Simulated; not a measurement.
(MgS)2/(MgSe)10 zinc blende (111) superlattice on Ge (MgS and MgSe held in this type, which need not be the stable form)

A (111) superlattice of 2 double layers of MgS and 10 of MgSe (both in the zinc blende type), in-plane lattice that of Ge; the cell holds Mg12S2Se10 (MgS and MgSe held in this type, which need not be the stable form).

Method: PBE (plane waves to 420 eV, PAW). Spin–orbit coupling is left out; PBE gaps are too small against experiment. Its k-point mesh 9×9×1, Fermi–Dirac width 0.01 eV.

The period is 42.18 Å and the in-plane lattice vector comes out as 4.075 Å. The strain of bulk MgS held on this lattice, in plane and along the normal is +1.14 %, then -0.84 % and the strain of bulk MgSe held on this lattice, in plane and along the normal is -3.87 %, then +2.98 %. The PBE gap of the superlattice over the mesh and listed points off it is 2.46 eV.

```
CELL_PARAMETERS angstrom
      4.07496     0.00000     0.00000
     -2.03748     3.52902     0.00000
      0.00000     0.00000    42.17840
ATOMIC_POSITIONS crystal
  Mg 0.00000 0.00000 0.00096
  S  0.00000 0.00000 0.05933
  Mg 0.33333 0.66667 0.07841
  S  0.33333 0.66667 0.13678
  Mg 0.66667 0.33333 0.15583
  Se 0.66667 0.33333 0.21707
  Mg 0.00000 0.00000 0.24029
  Se 0.00000 0.00000 0.30157
  Mg 0.33333 0.66667 0.32480
  Se 0.33333 0.66667 0.38608
  Mg 0.66667 0.33333 0.40931
  Se 0.66667 0.33333 0.47059
  Mg 0.00000 0.00000 0.49383
  Se 0.00000 0.00000 0.55511
  Mg 0.33333 0.66667 0.57835
  Se 0.33333 0.66667 0.63963
  Mg 0.66667 0.33333 0.66288
  Se 0.66667 0.33333 0.72416
  Mg 0.00000 0.00000 0.74740
  Se 0.00000 0.00000 0.80869
  Mg 0.33333 0.66667 0.83193
  Se 0.33333 0.66667 0.89320
  Mg 0.66667 0.33333 0.91643
  Se 0.66667 0.33333 0.97768
```
